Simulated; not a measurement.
Consider Cu3SbSe4 (space group I-42m, No. 121; a = 5.627 Å, c = 11.184 Å). Axes: x, y, z lie along a, b, c of the conventional cell.

Computed with plane-wave PAW DFT at the PBEsol level (unnamed code 420 eV), scalar-relativistic without spin-orbit coupling.

Before the change:

| Item | Value |
|---|---|
| Volume per atom | 22.13 Å³ |

Perturbation: tensile biaxial strain of 0.75 % in the plane normal to [001], as in epitaxy on a mismatched substrate; the out-of-plane cell vector and the atoms relax.

### Question
What does the calculation give for the energy relative to the base and volume per atom after the change?

### Answer
The energy increases by 0.5 meV/atom; the volume per atom rises by 0.10 Å³ to 22.23 Å³.

Cu3SbSe4 is a narrow-gap semiconductor in experiment, but PBEsol wrongly makes its bands overlap. Without a gap, meshes like the base's 12×12×12 leave anisotropic stresses uncertain by several tenths of a GPa, and small strain energies with them. Whether these cells are dynamically stable was not tested. The final runs are not spin-polarised.
